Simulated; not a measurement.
zinc blende AlN, (001) cell, strained to GaN (AlN held in this type, which need not be the stable form; held in plane at the lattice of GaN): strain +3.30 and +3.30 % in plane, -3.79 % along the normal after relaxing.

```xyz
4
Lattice="3.2163 0.0000 0.0000 0.0000 3.2163 0.0000 0.0000 0.0000 4.2360" Properties=species:S:1:pos:R:3 pbc="T T T"
Al     0.0000     0.0000     0.0000
N      1.6082     0.0000     1.0590
Al     1.6082     1.6082     2.1180
N      0.0000     1.6082     3.1770
```

Levels used, each named beside its values: PBE (plane waves to 420 eV, PAW); r2SCAN (plane waves to 500 eV, PAW); PBE with spin-orbit coupling (plane waves to 420 eV, PAW); HSE06 (plane waves to 420 eV, PAW); HSE06 with spin-orbit coupling (plane waves to 420 eV, PAW). Geometries and values that name no level are of the first. Values not marked SOC have no spin–orbit coupling; PBE gaps are too small against experiment. Its k-point mesh 10×10×7, Fermi–Dirac width 0.01 eV. HSE06 ran on meshes of its own (6×6×5, 5×5×4); its edges and gaps are taken over the mesh and over extra points off it, mostly where PBE has its edges.

All levels ran on one geometry.

| level | mesh | gap (eV) | valence edge over the mean potential (eV) | conduction edge (eV) |
|---|---|---|---|---|
| PBE | 10×10×7 | 2.97 | 3.44 | 6.41 |
| r2SCAN | 10×10×7 | 3.56 | 3.19 | 6.75 |
| HSE06 | 6×6×5 | 4.16 | 2.53 | 6.69 |
| PBE+SOC | 10×10×7 | 2.97 | 3.44 | 6.41 |
| HSE06+SOC | 5×5×4 | 4.16 | 2.53 | 6.69 |
